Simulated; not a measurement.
Consider this model of amorphous Zr$_{20}$O$_{45}$Nb$_{2}$.

```
Nb2Zr20O45
1.0
    9.50826     0.27678     0.11447
    0.27678     9.59233     0.03004
    0.11447     0.03004     9.50657
Zr O Nb
20 45 2
Direct
  0.49513   0.10804   0.47381
  0.91734   0.66602   0.57975
  0.10924   0.01469   0.63691
  0.47238   0.67594   0.06615
  0.25337   0.66559   0.68256
  0.26094   0.99707   0.24431
  0.15285   0.29091   0.41440
  0.07558   0.35978   0.75289
  0.62469   0.03774   0.10756
  0.82260   0.33597   0.51628
  0.98178   0.00458   0.01444
  0.75631   0.99853   0.69041
  0.55615   0.73939   0.41129
  0.88529   0.64087   0.94260
  0.75493   0.29246   0.91702
  0.35865   0.01871   0.86297
  0.51174   0.36116   0.25707
  0.02435   0.37875   0.13002
  0.37141   0.38747   0.89698
  0.61184   0.60102   0.74566
  0.87498   0.43791   0.80083
  0.39669   0.63259   0.86591
  0.73900   0.53172   0.56772
  0.15572   0.69947   0.49550
  0.96138   0.99260   0.79610
  0.71146   0.04893   0.46031
  0.52105   0.02979   0.68050
  0.78351   0.73755   0.75341
  0.29456   0.75825   0.20924
  0.88552   0.82733   0.02070
  0.20760   0.15631   0.76696
  0.19896   0.98716   0.02344
  0.05035   0.65015   0.76953
  0.16533   0.19866   0.21720
  0.72565   0.79531   0.50819
  0.94058   0.32451   0.33002
  0.63797   0.30478   0.41657
  0.95496   0.21972   0.98280
  0.71945   0.06826   0.91547
  0.37222   0.30103   0.42314
  0.92251   0.70622   0.35471
  0.84009   0.45762   0.05979
  0.26820   0.44391   0.70425
  0.65495   0.64418   0.96211
  0.64416   0.26349   0.10703
  0.02293   0.21759   0.58556
  0.04680   0.61191   0.10592
  0.42987   0.18881   0.94324
  0.25721   0.87813   0.72654
  0.58156   0.40657   0.81524
  0.43255   0.91230   0.40242
  0.22507   0.07459   0.45332
  0.67126   0.85455   0.24542
  0.01337   0.46403   0.55484
  0.93767   0.92250   0.54263
  0.47881   0.90040   0.02115
  0.83258   0.04699   0.19240
  0.76662   0.20645   0.68704
  0.15881   0.39306   0.95185
  0.46391   0.11922   0.24417
  0.40865   0.46654   0.08644
  0.46570   0.66386   0.59569
  0.54519   0.58406   0.26712
  0.05875   0.90520   0.26511
  0.16974   0.48005   0.29847
  0.84163   0.90899   0.34585
  0.12324   0.67595   0.27665
```

Methods: PBE, scalar-relativistic without spin-orbit coupling; r2SCAN, scalar-relativistic without spin-orbit coupling; HSE06, scalar-relativistic without spin-orbit coupling. Neutral PBE cell, which sets geometry, pressure and energy: sampling: a 2×2×2 Γ-centred mesh; Fermi-Dirac width 0.02 eV; no spin polarisation. Exact exchange is cut at the faces of this 10 Å cell, which leaves hybrid gaps a finite-size error.

It comes from a melt-quench run on a machine-learned potential (CHGNet), relaxed afterwards by DFT. O atoms were pushed apart during the dynamics, to hinder bonds among them. The hot cell started wider than the set density and was brought back towards it in steps. It is the lowest in DFT energy of 2 quenches. It is a model cell: composition and starting density were chosen by hand, and all elements were melted together. No dispersion term was used. The simulated quench is rapid and tends to freeze in more defects than a deposited or slowly cooled glass has. One small periodic cell is one sample of the glass; other quenches scatter about these values. The volume was held where the preparation left it and the shape relaxed.

Problem. Give the pressure, the energy against reference phases and the spacing of the highest filled and lowest empty levels.

Solution. 
The pressure on a 2×2×2 Γ-centred mesh is -2.78 GPa and the largest force and stress component on that mesh (the relaxation ran on the zone centre alone) comes out as 0.12 eV/Å and 2.8 GPa. The energy relative to monoclinic ZrO2 + Nb2O5 (C2/m) (lowest mix at this level among the phases computed, not always the ambient ones) comes out as 0.155 eV/atom and the gap between localised states on a 2×2×2 Γ-centred mesh (PBE) comes out as 2.94 eV. The gap between localised states at the zone centre (PBE) is 3.05 eV and the gap between localised states at the zone centre (r2SCAN) is 3.41 eV. The gap between localised states at the zone centre (HSE06) comes out as 4.49 eV. The distance between the nearest levels spread over more than a fifth of the atoms or a third of the atoms of their main element (six at least) (PBE, zone centre) is 3.59 eV.

Problem. At PBE and the zone centre, how localised are the states just below and above the Fermi level (participation number: the atoms over which a state spreads)?

Solution. The highest filled state is spread over 10.4 atoms' worth, largest on O21, with weights by element (charge in smoothed Voronoi cells) O 0.94, Zr 0.06, Nb 0.00. The lowest empty state is spread over 3.8 atoms' worth, largest on Nb66, with weights by element (charge in smoothed Voronoi cells) Nb 0.58, O 0.31, Zr 0.10.

At PBE the levels at both edges of the gap are localised (band-tail or defect states), and the nearest spread-out levels lie 3.6 eV apart at the zone centre.

Cut-offs for bonds: Zr-Zr 3.41 Å, Zr-O 2.82 Å, Zr-Nb 3.27 Å, O-O 1.58 Å, O-Nb 2.53 Å, Nb-Nb 3.12 Å. Two cations that share two anions don't count as bonded, nor two that share one unless they lie closer than Zr-Zr 3.32 Å, Zr-Nb 3.18 Å, Nb-Nb 3.04 Å.

Added carriers, by PBE, scalar-relativistic without spin-orbit coupling on the zone centre alone. Charged cells keep the cell fixed and stand in a uniform background, with no image correction, at a width of 0.01 eV; where the count is odd the moment is locked at 1 μB, unless the neutral cell bore moments. Each starts from the undistorted neutral geometry alone. PBE's self-interaction favours spread-out carriers, so it can miss traps that a hybrid finds.

Problem. What happens at PBE when the cell takes an extra electron and the atoms relax?

Solution. Relaxation lowers the charged cell by 0.29 eV. The largest moves are O52 0.24 Å, O53 0.21 Å, O35 0.19 Å, O51 0.17 Å. The level that holds the added charge spreads over 3.1 atoms' worth, most on Nb66 (weight 0.56): a localised (trapped) carrier, which neighbours of that atom can share. Bonds broken: Zr1-O52, Zr12-O35. Made neutral again at that geometry, the cell lies +0.42 eV from the neutral start.

Problem. What happens at PBE when the cell takes a hole and the atoms relax?

Solution. Relaxation lowers the charged cell by 0.37 eV. The largest moves are O54 0.19 Å, O42 0.18 Å, O21 0.16 Å, O33 0.14 Å. The level that was emptied spreads over 3.4 atoms' worth, most on O21 (weight 0.39): a localised (trapped) carrier, which neighbours of that atom can share. Bonds broken: Zr8-O33. Made neutral again at that geometry, the cell lies +0.97 eV from the neutral start.
